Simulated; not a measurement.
**Effect of tensor shear ε_xz = +0.40 % on GaCuSe2**

The parent structure is GaCuSe2 in the chalcopyrite structure (space group I-42d, No. 122; a = 5.6718 Å, c = 11.2626 Å). Axes: x, y, z lie along a, b, c of the conventional cell.

The change: a pure shear with ε_xz = ε_zx = 0.0040, atoms relaxed at fixed cell.

Method: plane-wave PAW DFT at the PBE level (unnamed code 420 eV), no SOC. Settings: 8×8×8 k-points, 0.05 eV Fermi–Dirac smearing.

```csv
quantity,base,changed,shift
volume per atom,22.64 Å³,22.64 Å³,0.00 Å³
space group,I-42d (No. 122),C2 (No. 5),–
shortest interatomic distance,2.430 Å,2.428 Å,-0.002 Å
energy relative to the base (free energy F),0 meV/atom,+0.2 meV/atom,+0.2 meV/atom
"pressure (mean of the normal stresses, compression positive)",0.0 GPa,0.0 GPa,0.0 GPa
band gap,zero,zero,–
"stress (xx, yy, zz, yz, xz, xy; compression positive) (rough)",–,"(0.0, 0.0, 0.0, 0.0, -0.3, 0.0) GPa",–
```

Cost of the whole job for the changed cell (relaxation, final SCF and bands): very roughly 8 core-minutes.

Without a gap, meshes like the base's 8×8×8 leave anisotropic stresses uncertain by several tenths of a GPa, and small strain energies with them. The cells carry an imposed strain or load. No phonon test of stability was made. All final runs are without spin polarisation. The zero or small gap of GaCuSe2 can change with the level of theory.
